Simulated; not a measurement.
Cost and result by functional for the adsorption energy of OH on the 1x1 (101) surface of tetragonal ZrO2 (a metastable polymorph) (cut with top plane O), one in a 2x1 cell, started at the site 'over O at depth 1.5 Å', in the program (plane waves, PAW). Single points on the PBE structure, on one kind of machine; costs are rough ratios of the slab run's core time (references not counted) to the cheapest single point. r2SCAN's cost holds its higher cutoff (500 against 420 eV). Differences are taken against r2SCAN for comparison alone: no measured value is at hand, so the table doesn't rank accuracy. The points keep PBE's geometry, so the relaxation of a polaron and the settling of charge on one site are left out.

Host crystal: tetragonal ZrO2, with a band gap (PBE, scalar-relativistic without spin-orbit coupling).

Set-up: 38 atoms, 7.6 Å thick at the start under the adsorbate (thin: gaps and levels are the slab's own); mesh 3x3x1; 0.01 eV smearing; dipole correction on; 16 atoms held, the rest relaxed; no symmetry held; spin-polarised, ending with about 1.0 μB a cell; orders that need a larger cell were not tried, no spin-orbit, no U, no dispersion correction. At the end it is bonded to Zr. In PBE it is, or lies within 0.03 eV of, the lowest of the starts that converged. These notes are the PBE run's. RPBE: The program's check for a lower electronic state was not made. r2SCAN: The program's check for a lower electronic state was not made. Adsorption energies are against H2O(g) − ½ H2(g). A negative adsorption energy means that the adsorbate is more stable on the surface than in its reference.

| functional | relative cost | adsorption energy (eV) | less r2SCAN (eV) |
|---|---|---|---|
| RPBE | 1 | 1.54 | 0.27 |
| r2SCAN | 1 | 1.27 | 0.00 |
| PBE (the relaxed run's value) | – | 1.42 | 0.15 |

The values span 0.27 eV, while the single points' costs differ by a factor of roughly 1. Differences are of unrounded values.

The program is a code for electronic structure.
